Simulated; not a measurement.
Input and output of a self-consistent single point for CoCl2 (P-3m1, 3 atoms in the cell) (unnamed code).

Method: LDA (PW92), PAW files made with PBE (plane waves; the unnamed code).

```yaml
crystal:
  lattice:
    - [3.59796, 0.00000, 0.00000]
    - [-1.79898, 3.11592, 0.00000]
    - [0.00000, 0.00000, 16.70425]
  atoms:
    - { symbol: Co, position: [0.00000, 0.00000, 0.00000], spin: 3.0 }
    - { symbol: Cl, position: [0.66667, 0.33333, 0.91957] }
    - { symbol: Cl, position: [0.33333, 0.66667, 0.08043] }
```
(The spins are starting values, not results.)

Reference input (self-consistent single point, DFT, PBEsol, plane waves, PAW files made with PBE): basis.ecutwfc = 420 eV; kpoints.mp_grid.grid = 7 7 2; hamiltonian.xc = pbesol; hamiltonian.pseudopotentials = {kind: paw} (an earlier, softer set of the program's PAW files); magnetization.spin_polarized = true; scf.occupations.method = fermi_dirac; scf.occupations.width = 0.1 eV. This run's input differs from it in these lines:

Unnamed-code input:
```diff
@@ -15,3 +15,3 @@
 hamiltonian:
-  xc: pbesol
+  xc: lda
   pseudopotentials: { paw: { folder: ./paw }, kind: paw }
```

The program printed (abridged):

```
SCF iter   1: F=—  HF=-7151.553633 eV  |F-HF|=—  |Δ(HF+E_count)|=         —  Δρ=1.35e-2 (↑9.18e-3 ↓1.35e-2)  dr2=3.29e-1  dr2_m=9.03e-2  M=3.000 μB ∫|m|=3.002 μB  β_m=0.30  ethr=1.10e-3  ⟨swp⟩=1.0  Hψ=5228  notcnv=0
Mixer restart at iter 1: flushing history
all-band conjugate gradients solve this SCF's bands
preconditioner: auto → LDOS
spin=Collinear: LDOS preconditioning applied to the charge; magnetization (m = ρ↑ − ρ↓) channel mixes plain (no charge-response kernel on spin).
   [... lines left out ...]
iter 10 met the thresholds in force, and the SCF goes on: an eigenvalue changes by 5.67 meV, over its tolerance of 1.00 meV (output.eigenvalues, Limitations)
SCF iter  10: F=-7152.024684 eV  HF=-7152.024684 eV  |F-HF|=2.59e-9  |Δ(HF+E_count)|=   1.53e-8  Δρ=1.80e-6 (↑4.90e-7 ↓1.80e-6)  dr2=3.97e-9  dr2_m=1.24e-9  M=2.997 μB ∫|m|=3.007 μB  β_m=0.85  ethr=6.40e-11  ⟨swp⟩=2.9  Hψ=2044  notcnv=0
SCF iter  11: F=-7152.024684 eV  HF=-7152.024684 eV  |F-HF|=1.00e-11  |Δ(HF+E_count)|=  2.22e-10  Δρ=2.49e-7 (↑4.21e-8 ↓2.49e-7)  dr2=3.22e-11  dr2_m=3.29e-11  M=2.997 μB ∫|m|=3.007 μB  ethr=1.28e-11  ⟨swp⟩=1.9  Hψ=1940  notcnv=0
SCF 1 converged in 11 iterations: F = -7152.024684 eV  dr2 = 3.22e-11
this state was not tested for a lower state beside it, because too few of the mixer's solves of this state at the end of the SCF gave a reading for the test …
an eigenvalue changed by more than its tolerance at an iteration that met the thresholds in force, so the SCF went on 1 time …
Magnetization: 2.9970 μB (16.9985 up, 14.0015 down)
Absolute magnetization: 3.0073 μB (∫|ρ↑−ρ↓|, with the PAW one-centre terms)
Spin contamination: 0.0080 ħ² per cell (⟨S²⟩ above its minimum at these occupations)
   [... lines left out ...]
Free energy (F): -7152.024684 eV
Fermi energy:    -2.513673 eV
   [... lines left out ...]
  atom   3  Cl     0.00000000    -0.00000000    -0.87500863
--- Stress (GPa, compression-positive) ---
       -3.237133       0.000000       0.000000
        0.000000      -3.237133       0.000000
       -0.000000       0.000000      -2.011138
  P = ⅓ Tr σ = -2.8285 GPa (-28.285 kbar)
  The stress holds the Pulay correction. Without it, at fixed plane waves, as pw.x and ABINIT print it: P = -2.8391 GPa
```

The run converged in 11 iterations. Against the reference run the pressure goes from -1.97 to -2.83 GPa, the largest force goes from 0.598 to 0.875 eV/Å and the size of the net moment stays at 1.00 μB/atom.

The starting cell comes from a database of computed structures (which also holds hypothetical and non-ambient phases and stackings), without a prior relaxation at this level. Its lattice was rescaled by a random factor within 2.5 % of one. The cell holds a single CoCl2 layer and is mostly vacuum along its 16.7 Å height, so it isn't bulk CoCl2, and the stress and pressure, which are averaged over the whole cell, depend on that height. With one magnetic atom in the cell only a parallel order is possible. The unnamed code's pressure includes its estimate of the finite-basis (Pulay) stress.
